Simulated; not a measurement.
End structure of F on the 1x1 (001) surface of C54 TiSi2 (cut with top plane 2 Si + Ti), one in a 1x1 cell, started at the site 'top Ti':

Host crystal: C54 TiSi2, a metal or without a clear band gap (PBE).

```xyz
13
Lattice="4.7827 0.0000 0.0000 -2.3669 4.1559 0.0000 0.0000 0.0000 25.5000" Properties=species:S:1:pos:R:3 pbc="T T T"
Si     2.4303     2.6556     9.5353
Si    -0.0146     1.5003     9.5353
Ti     2.3913     0.0000     9.5595
Si     2.3797     1.4124    11.6837
Si     0.0360     2.7435    11.6837
Ti     0.0000     0.0000    11.6340
Si     1.2089     0.6968    13.8239
Si     1.2069     3.4591    13.8239
Ti    -1.1835     2.0780    13.8514
Si    -1.1926     3.5960    15.9121
Si     3.6083     0.5599    15.9121
Ti     1.2079     2.0780    16.1772
F      1.2079     2.0780    17.9687
```

Slab: 13 atoms, 6.4 Å thick at the start under the adsorbate (thin: gaps and levels are the slab's own); k 8x8x1, smearing 0.1 eV, dipole-corrected; 6 atoms held, the rest relaxed; symmetry of the start imposed; no spin, no spin-orbit, no U, no dispersion correction. At the end it is bonded to Ti. In PBE it is, or lies within 0.03 eV of, the lowest of the starts that converged.

A negative adsorption energy means that the adsorbate is more stable on the surface than in its reference.

### Question
Give the change of the work function at the level PBE.

### Answer
2.27 eV

### Question
What work function of the top face does PBE give?

### Answer
5.98 eV

### Question
Estimate the adsorption energy against ½ F2(g) that PBE returns for this input.

### Answer
-4.41 eV
